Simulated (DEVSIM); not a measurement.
System: TiN/La2O3/n-Ge capacitor, at 500 K.

| layer (left to right) | material | thickness (nm) | Nd (cm⁻³) |
|---|---|---|---|
| 1 | La2O3 | 7.40 | - |
| 2 | Ge | 3500 | 2.9e16 |

Metal gate on the left, work function 4.7 eV. Fixed charge at the semiconductor interface 0 cm⁻² (in units of +e); no interface traps.

The device is made up for the run: typed textbook-type constants, with dimensions and the other settings drawn at random. Values at 300 K; Nc and Nv go as T^1.5, mobilities as T to minus their exponent, the gap by Varshni's rule with the affinity fixed.

| parameter | La2O3 | Ge |
|---|---|---|
| gap (eV) | 5.8 | 0.664 |
| affinity (eV) | 1.8 | 4 |
| permittivity | 27 | 16 |
| Nc (cm⁻³) | - | 1.04e19 |
| Nv (cm⁻³) | - | 6e18 |
| Varshni α (eV/K) | - | 0.000477 |
| Varshni β (K) | - | 235 |

Simulated with DEVSIM: 1D Poisson equation in equilibrium, Boltzmann statistics, complete ionisation; no quantum confinement or tunnelling. Metal contacts follow the ideal Schottky-Mott rule: no Fermi-level pinning, no interface dipoles.

Task: Tabulate band edges, carrier densities and field at 0.3 V on the gate.

Result: Energies count from the Fermi level of the right contact; mesh points crowd at the junctions.

```csv
x (μm),Ec (eV),Ev (eV),n (cm⁻³),p (cm⁻³),field (V/cm)
0.000,2.600,-3.200,< 1e2,< 1e2,-23000
0.001199,2.597,-3.203,< 1e2,< 1e2,-23000
0.003236,2.592,-3.208,< 1e2,< 1e2,-23000
0.005699,2.587,-3.213,< 1e2,< 1e2,-23000
0.007440,0.383,-0.199,3.1e15,1.3e17,-39000
0.008857,0.377,-0.205,3.5e15,1.1e17,-36000
0.01195,0.367,-0.215,4.5e15,8.8e16,-32000
0.02255,0.339,-0.243,8.6e15,4.6e16,-22000
0.04179,0.308,-0.274,1.8e16,2.2e16,-12000
0.08372,0.282,-0.300,3.2e16,1.2e16,-2800
0.1809,0.274,-0.308,3.9e16,1.0e16,-89
0.5056,0.274,-0.308,3.9e16,1.0e16,≈ 0
1.095,0.274,-0.308,3.9e16,1.0e16,≈ 0
2.173,0.274,-0.308,3.9e16,1.0e16,≈ 0
3.041,0.274,-0.308,3.9e16,1.0e16,≈ 0
3.294,0.274,-0.308,3.9e16,1.0e16,≈ 0
3.410,0.274,-0.308,3.9e16,1.0e16,≈ 0
3.465,0.274,-0.308,3.9e16,1.0e16,≈ 0
3.493,0.274,-0.308,3.9e16,1.0e16,≈ 0
3.502,0.274,-0.308,3.9e16,1.0e16,≈ 0
3.505,0.274,-0.308,3.9e16,1.0e16,≈ 0
3.507,0.274,-0.308,3.9e16,1.0e16,≈ 0
```
